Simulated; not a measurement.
Data:

```xyz
3
Lattice="0.0000 3.3260 3.3260 3.3260 0.0000 3.3260 3.3260 3.3260 0.0000" Properties=species:S:1:pos:R:3 pbc="T T T"
Mg     1.6630     1.6630     1.6630
Mg     4.9890     4.9890     4.9890
Sn     0.0000     0.0000     0.0000
```

The numbers are results of PBEsol, rigid bands (plane waves, PAW, scalar-relativistic), not measurements. Condition of this run: hydrostatic pressure 2 GPa (the target of the relaxation). Cell: cell and atoms relaxed with PBEsol, then loaded as said.

Q: Is this a good metal at this level?

A: No gap shows at this level, but r2SCAN opens one on the same cell, so the missing gap may be the functional's error (that test had no spin-orbit coupling). N(E_F) = 0.154 states/eV a cell at 300 K and the Drude plasma energy along the best axis is 0.63 eV, against 9 to 13 eV for Cu, Ag and Al at such levels.

Spin-orbit coupling is left out; it can open or close a small gap.
